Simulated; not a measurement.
Response to strain in SrO

Consider SrO in the rock salt structure (space group Fm-3m, No. 225; a = 5.122 Å).

Strains are applied to the cell and any free atomic positions relax.

Computed with PBEsol (plane waves to 420 eV, PAW, scalar-relativistic without spin-orbit coupling).

```
isotropic strain (%)  pressure (GPa)
--------------------  --------------
-3                              10.5
-2.5                             8.5
-1.5                             4.7
-1                               3.0
0                                0.0
0.5                                ?
1.5                             -3.8
2.5                             -5.9
3                               -6.8
```

Problem. Fit P = P₀ − Bδ + Cδ² with δ = (1 + ε)³ − 1 to the rows shown and predict the withheld row.

Solution. Least squares on the printed values gives P₀ = 0.0 GPa, B = 96.9 GPa, C = 266 GPa (largest residual 0.1 GPa); this predicts -1.4 GPa, and the run gives -1.4 GPa, in agreement.

No phonon test of stability was made.

The program is a quantum-chemistry and plane-wave code.
